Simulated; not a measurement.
Base system: TiC in the rock salt structure (space group Fm-3m, No. 225; a = 4.329 Å).

The other end (x = 1) is TiOs in the rock salt structure (space group Fm-3m, No. 225; a hypothetical phase, not in the database extracts checked): 16.46 Å³/atom, gap zero; this end may not be an ambient phase.

Computed with Kohn–Sham DFT with the r2SCAN functional, run with PAW and 500 eV plane waves, without spin-orbit coupling, earlier PAW set.

The change: Os replaces 66.7 % of the C, ordered in a cell of 6 atoms (starting symmetry P-3m1) and fully relaxed.

Starting cell:

```yaml
crystal:
  lattice:
    - [-2.43018, 0.00000, -2.43018]
    - [2.43018, -2.43018, 0.00000]
    - [-4.86036, -4.86036, 4.86036]
  atoms:
    - { symbol: Os, position: [0.00000, 0.00000, 0.00000] }
    - { symbol: C, position: [0.33333, 0.66667, 0.66667] }
    - { symbol: Os, position: [0.66667, 0.33333, 0.33333] }
    - { symbol: Ti, position: [0.66667, 0.33333, 0.83333] }
    - { symbol: Ti, position: [0.00000, 0.00000, 0.50000] }
    - { symbol: Ti, position: [0.33333, 0.66667, 0.16667] }
```

**Question.** Estimate the effect on the mixing energy, deviation of the volume from the linear and mean first-shell distances.

**Answer.** The mixing energy comes out as -0.47 eV/atom (to 0.01 eV only: unlike meshes or grids) (against an end that may be hypothetical); the deviation of the volume from the linear (Vegard-type) interpolation amounts to -6.2 %; the mean first-shell distances comes out as C–Ti 2.107 Å (end compound 2.164 Å), Os–Ti 2.666 Å (end compound 2.544 Å).

These are small ordered cells, not random alloys; other orderings at the same x differ. With Os present, leaving out spin-orbit coupling can change the band edges. No phonon test of stability was made. The final runs are not spin-polarised. Under x(Os) = 0.667, 6 atoms, P-3m1 the cell changed shape so far that it is another structure.
